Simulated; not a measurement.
MoTe2: energy against strain

MoTe2 (2H layered, P6_3/mmc, 24.170 Å³/atom at rest, c along z) under a strain ε along a direction in the basal plane (axis x), the other axes held. PBE-D3(BJ) in a plane-wave DFT program (PAW, default set), 420 eV, 11×11×3 Γ-centred mesh, Fermi-Dirac smearing 0.05 eV; ions are relaxed within the symmetry of each cell.

Here s stands for strain and y for E less E0.

```
strain (%)  E less E0 (meV/atom)
----------  --------------------
-1.20                       1.51
-0.60                       0.37
0.00                        0.00
0.60                        0.36
1.20                        1.40
3.00                           ?
```

Fit y of the 5 rows that show it with a parabola. Least squares gives y = 0.001 - 0.0383·s + 1.0099·s². Residuals (row less fit): 0.009, -0.018, -0.001, 0.018, -0.009; standard error 0.020 (degrees of freedom: 2). Twice the quadratic coefficient over the volume, 2 × 1.0099 meV × 10⁴ × 0.1602 / 24.170 Å³, is the elastic constant C11 = 134 ± 2.0 GPa.

### Question
Predict the withheld y at s = 3.00 from the fit, and compare with the calculation.

### Answer
y = 0.001 - 0.0383 × 3.0 + 1.0099 × 3.0² = 8.975 meV/atom. The calculation gives 8.32 meV/atom, 0.655 meV/atom below the prediction (7.9 % of the range of y in the table). The row lies outside the fitted rows, so this is an extrapolation. From the scatter of the fitted rows alone, a prediction at this place has a standard error of 0.130 meV/atom, so the miss is 5.0 times that.

One order more, fitted to all 11 runs of the series, follows each within 0.01, so the miss is the next term of a smooth law. Rows are the converged runs of the series near zero and its far end; series whose fitted rows scatter by over a few per cent of the range, as at a crossing or softening among them, aren't shown in this form. Most that stay on the fit to the last digits aren't either.
